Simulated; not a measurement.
Consider Be in the hcp (Mg type) structure (space group P6_3/mmc, No. 194; a = 2.2552 Å, c = 3.5580 Å; relaxed with 0.1 eV smearing). Axes: x lies along a and z along c of the hexagonal cell.

All numbers come from PBEsol, PAW, 420 eV (no spin-orbit coupling).

Base values:

```
Item                            Result
-----------------------------  -------
Shortest interatomic distance  2.205 Å
```

It is then changed as follows: uniaxial strain ε_zz = −1.00 %, all other strain components held at zero; the atoms relax in the strained cell.

Question: Estimate the effect on the stress.

Answer: The stress (xx, yy, zz, yz, xz, xy; compression positive) amounts to (0.1, 0.1, 4.0, 0.0, 0.0, 0.0) GPa.

Question: What does the calculation give for the shortest interatomic distance after the change?

Answer: The shortest interatomic distance drops by 0.0143 Å to 2.190 Å.

Whether these cells are dynamically stable was not tested.
